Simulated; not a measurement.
We look at the energy of one form of MoSi2 over another. The value is E(A) − E(B), in meV per atom.

A: MoSi2 (Fddd), 6 atoms in the cell; this is a structure built by hand that this text hasn't matched to a measured one; spin state with PBE: run without spin, k-point mesh 10×10×10 on the run's own vectors.
```
CELL_PARAMETERS angstrom
      2.30369     4.02807     0.00000
      2.30369    -4.02807     0.00000
     -2.30369     0.00000    -4.38168
ATOMIC_POSITIONS crystal
  Si 0.33658 0.66342 0.00000
  Si 0.66342 0.33658 0.00000
  Si 0.91342 0.08658 0.50000
  Si 0.58658 0.41342 0.50000
  Mo 0.00000 0.00000 0.00000
  Mo 0.25000 0.75000 0.50000
```

B: MoSi2 (I4/mmm), 3 atoms in the cell; spin state with PBE: run without spin, k-point mesh 12×12×12 on the run's own vectors.
```
CELL_PARAMETERS angstrom
      3.21692     0.00000     0.00000
      0.00000     3.21692     0.00000
     -1.60846    -1.60846     3.93680
ATOMIC_POSITIONS crystal
  Si 0.33508 0.33508 0.67016
  Si 0.66492 0.66492 0.32984
  Mo 0.00000 0.00000 0.00000
```

All numbers come from an electronic-structure code, plane waves with PAW, its PAW set soft_1, cutoff 420 eV, 500 eV for r2SCAN. The structures are at rest with PBE; other levels are single points on them. Neutral cells; Fermi-Dirac smearing of at most 0.05 eV in the solids, energies taken to zero width. The lattices are those relaxed with PBE, so at other levels the solids can be strained, which adds to the spread. A dispersion term (D3(BJ), or D4 for r2SCAN) was computed beside these levels and is taken off wherever the name lacks it. Nuclei at rest; no vibrational terms. The structures are the rest points that the relaxations reached, not proven lowest. No phonons were computed, so the higher form may be unstable once its symmetry is let go.

Predict the value from r2SCAN.

87 meV/atom for A less B, so MoSi2 (I4/mmm) (B) lies lower.

List the value at the remaining levels and say how far they part.


```csv
Method,value (meV/atom),less r2SCAN
PBE,79,-8
```

The levels span 8 meV/atom, from PBE (79) to r2SCAN (87).
